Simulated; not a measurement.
Consider SnO₂ in the rutile structure (space group P4_2/mnm, No. 136).

```
CELL_PARAMETERS angstrom
      4.82754     0.00000     0.00000
      0.00000     4.82754     0.00000
      0.00000     0.00000     3.23815
ATOMIC_POSITIONS crystal
  Sn 0.00000 0.00000 0.00000
  Sn 0.50000 0.50000 0.50000
  O  0.30658 0.30658 0.00000
  O  0.80658 0.19342 0.50000
  O  0.19342 0.80658 0.50000
  O  0.69342 0.69342 0.00000
```

Cartesian axes are those of the cell as printed.

Level of theory: PBE, spin-orbit coupling left out.

Now apply this change: uniaxial strain ε_yy = +3.60 %, all other strain components held at zero, atoms relaxed at fixed cell.

Q: Predict the stress tensor and what it implies for the stiffness.

A: Stress of the strained cell less that of the base (GPa, compression positive):
```
  -4.22    0.00    0.00
   0.00   -6.88    0.00
   0.00    0.00   -4.12
```

Then −Δσ_ii/ε with ε = 0.0360 gives secant stiffness values (nonlinear terms included at this strain): C22 ≈ 191 GPa, C12 ≈ 117 GPa and C23 ≈ 114 GPa.

As a check, the harmonic strain energy −½ V₀ Δσ:ε is 9.7 meV/atom; the computed energy rise is 10 meV/atom.

Whether these cells are dynamically stable was not tested.
